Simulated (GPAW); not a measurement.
A self-consistent single point of BaF2 (Fm-3m, 3 atoms in the cell) with GPAW.

Level of theory: PBE, GPAW PAW datasets PBE (gpaw-data 1.0.1) (plane waves; GPAW).

```xyz
3
Lattice="0.0000 3.0929 3.0929 3.0929 0.0000 3.0929 3.0929 3.0929 0.0000" Properties=species:S:1:pos:R:3 pbc="T T T"
Ba     0.0000     0.0000     0.0000
F      1.5465     1.5465     1.5465
F      4.6394     4.6394     4.6394
```

Reference input (self-consistent single point, DFT PBE, plane waves, GPAW PAW datasets PBE (gpaw-data 1.0.1)): mode = pw; ecut = 900 eV; xc = PBE; kpts = 9 9 9; mesh shift (steps) = 0 0 0; occupations.name = fermi-dirac; occupations.width = 0.05 eV; nbands = -8; convergence.bands = -6; symmetry.symmorphic = false; symmetry.tolerance = 0.0005; maxiter = 120. This run's input differs from it in these lines:

```diff
@@ -13,3 +13,3 @@
 
-calc = GPAW(mode={'name': 'pw', 'ecut': 900},
+calc = GPAW(mode={'name': 'pw', 'ecut': 810},
             xc='PBE',
```

Log, with long lists cut:

```
     iter     time        total  log10-change:
                         energy   eigst   dens
iter:   1 --:--:--   -17.935133   +1.58
iter:   2 --:--:--   -17.689672   +0.29  -1.15
iter:   3 --:--:--   -17.022215   -0.26  -1.19
iter:   4 --:--:--   -17.038815   -1.68  -1.41
iter:   5 --:--:--   -17.050624   -1.85  -1.55
iter:   6 --:--:--   -17.050621c  -3.14  -2.48
iter:   7 --:--:--   -17.049776c  -2.75  -2.49
iter:   8 --:--:--   -17.049435c  -3.30  -2.42
iter:   9 --:--:--   -17.054135c  -2.67  -2.52
iter:  10 --:--:--   -17.062704   -2.76  -2.16
iter:  11 --:--:--   -17.050036   -2.87  -2.01
iter:  12 --:--:--   -17.048745   -2.77  -2.61
iter:  13 --:--:--   -17.048588c  -5.09  -3.07
iter:  14 --:--:--   -17.048605c  -5.06  -3.20
iter:  15 --:--:--   -17.048836c  -4.37  -3.13
iter:  16 --:--:--   -17.048679c  -4.81  -2.99
iter:  17 --:--:--   -17.048713c  -6.11  -3.17
   [... 6 lines left out ...]
iter:  24 --:--:--   -17.048602c  -6.76  -3.75
iter:  25 --:--:--   -17.048602c  -6.61  -3.88
iter:  26 --:--:--   -17.048602c  -7.20  -3.86
iter:  27 --:--:--   -17.048601c  -7.23  -3.86
iter:  28 --:--:--   -17.048601c  -6.75  -4.12c
iter:  29 --:--:--   -17.048601c  -8.23c -4.28c
Converged after 29 iterations.

Dipole moment: (-0.000000, -0.000000, -0.000000) |e|*Ang

Energy contributions relative to reference atoms: (reference = -226706.004082)

Kinetic:        +21.805837
Potential:      -20.413097
External:        +0.000000
XC:             -18.550910
Entropy (-ST):   -0.000000
Local:           +0.109570
SIC:             +0.000000
--------------------------
Free energy:    -17.048601
Extrapolated:   -17.048601

Showing only first 2 kpts
 Kpt  Band  Eigenvalues  Occupancy
  0    10      1.81654    2.00000
  0    11      1.81654    2.00000
  0    12      8.71659    0.00000
  0    13     11.13459    0.00000

  1    10      1.83504    2.00000
  1    11      1.83504    2.00000
  1    12      9.09264    0.00000
  1    13     10.98794    0.00000

Fermi level: 3.88670

Gap: 6.810 eV
Transition (v -> c):
   [... lines left out ...]
Direct gap: 6.900 eV
Transition at: (s=0, k=0, n=11, [0.00, 0.00, 0.00])
Energy (eV): -17.048601

Forces in eV/Ang:
  0 Ba    0.00000    0.00000   -0.00000
  1 F    -0.00000   -0.00000    0.00000
  2 F     0.00000    0.00000    0.00000

Stress tensor:
    -0.009036     0.000000    -0.000000
     0.000000    -0.009036    -0.000000
    -0.000000    -0.000000    -0.009036
Stress (GPa, Voigt): [-1.4477 -1.4477 -1.4477 -0.     -0.      0.    ]
```

The run converged in 29 iterations. GPAW prints stress with tension positive. Against the reference run the free energy rises by 21.4 meV/atom and the gap on the mesh stays at 6.810 eV.

The starting cell comes from a database of computed structures (which also holds hypothetical and non-ambient phases and stackings), without a prior relaxation at this level. Its lattice was rescaled by a random factor within 2.5 % of one.

Cost on one core of a shared machine: roughly 40 s.
